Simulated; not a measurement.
## ZnS (P3m1, No. 156, 40 atoms in the cell; start mp-556280; a measured phase of this formula has another space group)

Level of theory: PBEsol (plane waves, PAW).

Settings: plane-wave cutoff 520 eV, 12×12×1 k mesh (along the axes of the cell as run), Fermi–Dirac smearing 0.01 eV, scalar-relativistic PAW data made under PBE.

Cell (relaxed at this level):

```xyz
40
Lattice="3.7863 0.0000 0.0000 -1.8931 3.2790 0.0000 0.0000 0.0000 61.8934" Properties=species:S:1:pos:R:3 pbc="T T T"
Zn     0.0000     0.0000    40.2322
Zn     0.0000     0.0000     3.0982
Zn     1.8931     1.0930    37.1340
Zn     0.0000     2.1860    49.5194
Zn     1.8931     1.0930    18.5675
Zn     0.0000     2.1860    58.8013
Zn     0.0000     2.1860    30.9439
Zn     0.0000     2.1860    21.6658
Zn     0.0000     2.1860     6.1912
Zn     1.8931     1.0930    55.7041
Zn     0.0000     0.0000    34.0367
Zn     1.8931     1.0930     0.0062
Zn     1.8931     1.0930    27.8509
Zn     0.0000     0.0000    24.7578
Zn     1.8931     1.0930     9.2843
Zn     0.0000     0.0000    52.6113
Zn     0.0000     0.0000    12.3774
Zn     0.0000     2.1860    43.3239
Zn     1.8931     1.0930    46.4212
Zn     0.0000     2.1860    15.4703
S      1.8931     1.0930    20.8910
S      0.0000     0.0000    42.5505
S      0.0000     2.1860    51.8377
S      0.0000     2.1860    17.7895
S      0.0000     0.0000    14.6968
S      1.8931     1.0930     2.3245
S      0.0000     2.1860    23.9843
S      0.0000     0.0000     5.4176
S      0.0000     0.0000    54.9307
S      0.0000     2.1860    61.1247
S      1.8931     1.0930    30.1702
S      0.0000     2.1860    45.6431
S      0.0000     2.1860    33.2633
S      1.8931     1.0930    48.7444
S      1.8931     1.0930    39.4573
S      0.0000     0.0000    36.3559
S      0.0000     2.1860     8.5107
S      1.8931     1.0930    58.0232
S      0.0000     0.0000    27.0772
S      1.8931     1.0930    11.6037
```

For ZnS (P3m1, No. 156, 40 atoms in the cell; start mp-556280; a measured phase of this formula has another space group), the band gap comes out as 2.10 eV (direct).

The computed numbers hold no vibrational or temperature effects.

The result took roughly 30 core-minutes.

A start named mp-… is a Materials Project structure, which need not be a measured phase.

The program is a quantum-chemistry and plane-wave code.
